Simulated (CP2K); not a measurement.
How a calculation on TaC (Fm-3m, 2 atoms in the cell) responds to its settings

```
CELL_PARAMETERS angstrom
      3.16332     0.00000     0.00000
      1.58166     2.73951     0.00000
      1.58166     0.91317     2.58284
ATOMIC_POSITIONS crystal
  Ta 0.00000 0.00000 0.00000
  C  0.50000 0.50000 0.50000
```

Base run A: PBE, GPW, DZVP-MOLOPT-SR-GTH basis, GTH-PBE potentials (GTH_POTENTIALS) (CP2K), self-consistent single point.

Its settings: CUTOFF = 500 Ry; REL_CUTOFF = 50 Ry; SMEAR/METHOD = GAUSSIAN; SIGMA = 0.05 eV; KPOINTS/SCHEME = MONKHORST-PACK 7 7 7; XC_FUNCTIONAL = PBE; Ta/BASIS_SET = DZVP-MOLOPT-SR-GTH; Ta/POTENTIAL = GTH-PBE-q13; C/BASIS_SET = DZVP-MOLOPT-SR-GTH; C/POTENTIAL = GTH-PBE-q4; METHOD = GPW; EPS_DEFAULT = 1e-10; NGRIDS = 5; SCF_GUESS = ATOMIC; EPS_SCF = 1e-06; MAX_SCF = 100; ADDED_MOS = 4; MIXING/METHOD = BROYDEN_MIXING; MIXING/ALPHA = 0.2; MIXING/NBUFFER = 10.

The starting cell comes from a database of computed structures (which also holds hypothetical and non-ambient phases and stackings), without a prior relaxation at this level. Its lattice was rescaled by a random factor within 2.5 % of one. Spin polarisation is off. Values carry the incompleteness of an atom-centred basis. In the base run, with a pressure of about -4 GPa the cell is away from its equilibrium volume at this level.

ΔF is the free energy per atom less that of run A. The k-mesh stays at 7 7 7 in all runs, which is too coarse for the small widths: up to SIGMA = 0.15 eV, TS grows in proportion to SIGMA, as for a few discrete levels at the Fermi level, whereas on a dense mesh a metal's TS grows with the square of a small SIGMA. 

Run A gave: pressure (GPa) -4.07; TS (meV/atom) 1.0.

Runs:
- B: SIGMA = 0.002 eV
- C: SIGMA = 0.01 eV
- D: SIGMA = 0.025 eV
- E: SIGMA = 0.1 eV
- F: SIGMA = 0.15 eV
- G: SIGMA = 0.2 eV
- H: SIGMA = 0.3 eV
- I: SIGMA = 0.5 eV
- J: SIGMA = 0.8 eV

### Question
What does run J change against A?

### Answer
The free energy goes down by 46.5 meV/atom and the pressure goes from -4.07 to -3.20 GPa.

### Question
What does run H change against A?

### Answer
The free energy goes down by 5.8 meV/atom and the pressure moves little (-4.07 to -4.03 GPa).

```json
[
 {"run": "A", "ΔF (meV/atom)": "0.00", "pressure (GPa)": "-4.07", "TS (meV/atom)": "1.0"},
 {"run": "B", "ΔF (meV/atom)": "0.91", "pressure (GPa)": "-4.07", "TS (meV/atom)": "0.0"},
 {"run": "C", "ΔF (meV/atom)": "0.76", "pressure (GPa)": "-4.07", "TS (meV/atom)": "0.2"},
 {"run": "D", "ΔF (meV/atom)": "0.48", "pressure (GPa)": "-4.07", "TS (meV/atom)": "0.5"},
 {"run": "E", "ΔF (meV/atom)": "-0.95", "pressure (GPa)": "-4.07", "TS (meV/atom)": "1.9"},
 {"run": "F", "ΔF (meV/atom)": "-1.91", "pressure (GPa)": "-4.07", "TS (meV/atom)": "2.9"},
 {"run": "G", "ΔF (meV/atom)": "-3.0", "pressure (GPa)": "-4.07", "TS (meV/atom)": "4.5"},
 {"run": "H", "ΔF (meV/atom)": "-5.8", "pressure (GPa)": "-4.03", "TS (meV/atom)": "10.8"},
 {"run": "I", "ΔF (meV/atom)": "-16.5", "pressure (GPa)": "-3.81", "TS (meV/atom)": "35.7"},
 {"run": "J", "ΔF (meV/atom)": "-46.5", "pressure (GPa)": "-3.20", "TS (meV/atom)": "101.9"}
]
```
